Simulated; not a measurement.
Cl on the 1x1 (100) surface of rock-salt TiC (cut with top plane C + Ti), one in a 3x3 cell, energies for each (84.5 Å²). Energies are against ½ Cl2(g), without zero-point or thermal terms; each row is named by its start.

Calculation: PBE (plane waves to 420 eV, PAW).

Model: 73-atom slab, 6.6 Å thick at the start under the adsorbate (thin: gaps and levels are the slab's own), 4x4x1 mesh, Fermi-Dirac 0.1 eV, dipole correction, 36 atoms held, the rest relaxed; each run with such symmetry as its start has; no spin, no spin-orbit, no U, no dispersion correction.

A negative adsorption energy means that the adsorbate is more stable on the surface than in its reference. Heights count from the host atoms within 0.3 Å of the top one.

```csv
starting site,E_ads (eV),height (Å),nearest host atom (Å),bonded to,Δ work function (eV),lateral drift (Å)
top C,-0.66,(withheld),C 1.86,C,-0.06,0.0
top Ti,-1.04,2.52,Ti 2.32,Ti,(withheld),0.0
hollow C-C-Ti-Ti,(withheld),2.21,Ti 2.64,2 Ti,0.73,0.0
```

Problem. Complete the blanks.

Solution. 
- top C, height (Å): 1.97
- top Ti, Δ work function (eV): 1.03
- hollow C-C-Ti-Ti, E_ads (eV): -0.84
